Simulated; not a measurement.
Three (110) junctions of the zinc blende or diamond type, all on the lattice of Ge.

Plane-wave PAW runs of the program at 420 eV without spin–orbit coupling: superlattices relaxed at PBE give the line-up of the potential, and HSE06 the edges of the strained bulks, on coarser meshes and at the points of PBE's edges. Conduction edges are the lowest valleys, and lattices are PBE's, which mostly lie over measured ones. Materials are held in the type named, stable or not, and perovskites are cubic and untilted by symmetry.

```tsv
junction	valence offset (eV)	conduction offset (eV)
GaAs less AlAs	+0.47	-0.67
InP less GaAs	-0.12	+0.15
```

Task: What does the direct junction give for InP less AlAs, and how well does transitivity hold?

Result: Valence +0.28 eV and conduction -0.59 eV. The two steps sum to +0.35 eV for the valence edge, so the direct junction departs by -0.07 eV. The bulk edges cancel in the sum, so the departure lies in the three line-ups (interface dipoles, layer thickness, mesh).
